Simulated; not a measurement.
## What uniaxial stress, 5 GPa tension along z does to Yb

Start from Yb in the fcc (Cu type) structure (space group Fm-3m, No. 225; a = 5.067 Å; relaxed with 0.1 eV smearing). Axes: x, y, z lie along the cube axes.

It is then changed as follows: uniaxial stress, 5 GPa tension along z; all other stress components relax to zero.

Calculations: PBEsol, no SOC, earlier PAW set. k-mesh 22×22×22 (Γ-centred); smearing 0.1 eV (Fermi–Dirac).

The volume per atom grows by 3.25 Å³ to 35.78 Å³ and the space group becomes I4/mmm (No. 139) (base: Fm-3m (No. 225)). The shortest interatomic distance falls by 15.7 pm to 342.6 pm and the energy grows by 89 meV/atom. The band gap stays zero and the strain response (xx, yy, zz) amounts to (−4.39, −4.39, +20.33) %.

Final structure:

```
CELL_PARAMETERS angstrom
      0.00000     2.42249     3.04888
      2.42249     0.00000     3.04888
      2.42249     2.42249     0.00000
ATOMIC_POSITIONS crystal
  Yb 0.00000 0.00000 0.00000
```

The state of the 4f shell was not checked for lower solutions. Stability under load was not tested beyond the relaxation. Starting moments died away, wholly or in part, for the base; another magnetic solution may exist. All final runs are without spin polarisation. The final cell is the fcc cell strongly stretched along z, which makes it body-centred tetragonal: each atom keeps its twelve neighbours, four of them (in the xy plane) now closer than the other eight.
